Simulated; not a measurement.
# wurtzite ZnO: the defect Ge_Zn

Level of theory: PBE, PAW (plane waves to 420 eV). The supercell holds 96 host sites (3×2×2 repeats of the orthorhombic cell), with a 2×2×2 shifted k-point sampling for the final energies. Site at the start: the Zn site. Energies of charged states are corrected for periodic images (point charge plus alignment at distant sites). Dielectric constants: PBE linear response of the host. Host gap at this level: 0.74 eV. These values are not converged in cell size to better than tenths of an eV. The semilocal functional narrows the gap, so deep levels can fall outside it. Spin–orbit coupling is left out. Each state is the lowest found from its start.

```csv
charge,moment (μB),largest move off a lattice site (Å),image correction with alignment (eV)
+2,not spin-polarised,0.19,0.75
+1*,quenched,0.19,–
0*,not spin-polarised,0.18,–
−1†,1.0,0.09,-0.01
```

* At this level the carrier isn't localised at the defect: at charge +1 electrons occupy the conduction band; at charge 0 electrons occupy the conduction band. Such a state is shallow or no state of the defect, and this cell gives it no level.

† Not settled in this cell, so no level is given: charge −1: level within 0.1 eV of a band edge or past it.

Starting moments that weren't kept: charge +1 began with 1 μB and ended with 0.0.

Flagged in the runs: a doubtful potential alignment, a host whose relaxation on this sampling wasn't shown to rest.
